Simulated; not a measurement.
# Hg3S2F2 (I2₁3, No. 199, 14 atoms in the cell; start COD 1528807): properties by level of theory

```
level (code)     equilibrium lattice constant a (Å)  cohesive energy (eV/atom)  band gap (eV)
---------------  ----------------------------------  -------------------------  -------------
LDA                                      ?                       2.87              ?
PBEsol                                   ?                          ?           1.94
r²SCAN                                   ?                          ?           2.42
```

Fill in the missing entries.


- LDA, equilibrium lattice constant a (Å): 7.973
- LDA, band gap (eV): 1.96
- PBEsol, equilibrium lattice constant a (Å): 8.134
- PBEsol, cohesive energy (eV/atom): 2.39
- r²SCAN, equilibrium lattice constant a (Å): 8.182
- r²SCAN, cohesive energy (eV/atom): 2.19

Computed values are for a static lattice. Levels without +SOC have no spin–orbit coupling; where heavier elements are present it shifts gaps, mostly down, and can invert bands.  Each level is taken at its own relaxed cell. Cutoffs differ between the levels. The program's density-functional and Hartree–Fock values are scalar-relativistic unless marked +SOC, with PAW data made under PBE.

Caveats: the relaxation could not lower the start's symmetry, so the cell can be a saddle point above a distorted one (LDA, PBEsol, r²SCAN). The program's density-functional and Hartree–Fock values are scalar-relativistic unless marked +SOC, with PAW data made under PBE.
